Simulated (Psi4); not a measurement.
Psi4 1.11, PBE0/def2-svpd, scf_type pk: Si(H)(Cl)(Et)(OH) (CC[SiH](O)Cl), 12 atoms. The geometry is a generated start, not checked to be a minimum at this level.

```yaml
task: energy
method: pbe0
basis: def2-svpd
memory: 7 GB
e_convergence: 1e-08
d_convergence: 1e-07
guess: auto, which took SAD (default)
diis_max_vecs: 10 (default)
scf_initial_accelerator: adiis (default)
dft_radial_points: 75 (default)
dft_spherical_points: 302 (default)
basis_functions: 170
grid_points: 257408
```

```xyz
12

Si    -1.1665    -0.2647     0.3843
O     -2.3308    -0.9341    -0.5355
Cl    -1.9507     1.5079     0.8909
C      0.4553    -0.0194    -0.5803
C      1.5655     0.6108     0.2554
H     -0.9560    -1.0718     1.5831
H     -2.2303    -1.7724    -0.9774
H      0.8085    -0.9783    -0.9675
H      0.2720     0.6121    -1.4539
H      1.2458     1.5714     0.6522
H      2.4607     0.7699    -0.3442
H      1.8264    -0.0313     1.0928
```

The reference run uses exact four-centre integrals (scf_type = pk). Each setting ran once; only counts and results are compared.

Measured:

```
setting                                               energy against the reference
----------------------------------------------------  ----------------------------
scf_type = cd, cholesky_tolerance = 1e-06                          −0.012 meV/atom
scf_type = cd, cholesky_tolerance = 1e-05                          −0.089 meV/atom
scf_type = cd, cholesky_tolerance = 0.0001 (default)                −0.83 meV/atom
scf_type = cd, cholesky_tolerance = 0.01                            +0.56 meV/atom
```

### Question
How far does the result lie from the reference with scf_type = cd, cholesky_tolerance = 0.001?

### Answer
energy against the reference: +1.8 meV/atom. Total energies are compared; such shifts often cancel in part in energy differences.
